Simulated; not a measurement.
Abridged output:

```
Pseudopotential: H, paw, valence charge 1
Crystal: 2 atoms, lattice volume = 8.686 Å³
Basis set: ecut = 500 eV, 219 PW (Γ), exchange–correlation on 80×80×80 points (64 copies of the dense FFT grid, shifted against one another)
Bands: 5, of which v1, the nominal top of the filled ones, is band 1 counted from 1 (0 counted from 0)
Symmetry: 12 space group operations
k-points: 670 of 6859
Functional: x = r2scan, c = r2scan + rvv10(b = 11.95, C = 0.0093); τ floored in thin density (d = 2e-4 eV/Å³)
SCF iter   1: F=—  HF=-30.586413 eV  |F-HF|=—  |Δ(HF+E_count)|=         —  Δρ=9.66e-3  dr2=9.03e-3  dr2_τ=3.77e-3  ethr=1.77e-3  ⟨swp⟩=4.6  Hψ=29467  notcnv=0
SCF iter   2: F=—  HF=-30.596924 eV  |F-HF|=—  |Δ(HF+E_count)|=   1.05e-2  Δρ=5.02e-3  dr2=2.30e-3  dr2_τ=4.69e-5  ethr=4.52e-4  ⟨swp⟩=2.8  Hψ=11994  notcnv=0
SCF 1 converged in 6 iterations: F = -30.597457 eV  dr2 = 4.12e-12
SCF converged after 6 iterations
Free energy (F): -30.597457 eV
Internal energy: -30.597456 eV  (E = F + TS)
E sigma→0 (E₀):  -30.597456 eV
Entropy (-TS):   -0.000001 eV (-0.001 meV/atom)
Fermi energy:    1.686583 eV
--- Forces (eV/Å), atoms counted from 1 ---
  atom   1  H      0.00000000    -0.00000000    -0.00005649
  atom   2  H      0.00000000     0.00000000     0.00005649
--- Stress (GPa, compression-positive) ---
        0.000811      -0.000000       0.000000
       -0.000000       0.000811      -0.000000
        0.000000      -0.000000      -0.002506
  P = ⅓ Tr σ = -0.0003 GPa (-0.003 kbar)
```

Question: What was computed, and what are the main results?

Answer: H, 2 atoms in the cell, with r2SCAN+rVV10, scalar-relativistic without spin-orbit coupling. The last SCF converged to F = -30.597457 eV, or -15.2987 eV per atom, at a pressure of 0.00 GPa. The total energy compares only with runs of the same code, potentials and settings.

Stability against distortions was not tested. The cell was made from Bi by this change: Bi → H; the result is a hypothetical phase, not in the database extracts checked. H changed shape or symmetry markedly on relaxing and may have left the parent's structure type.
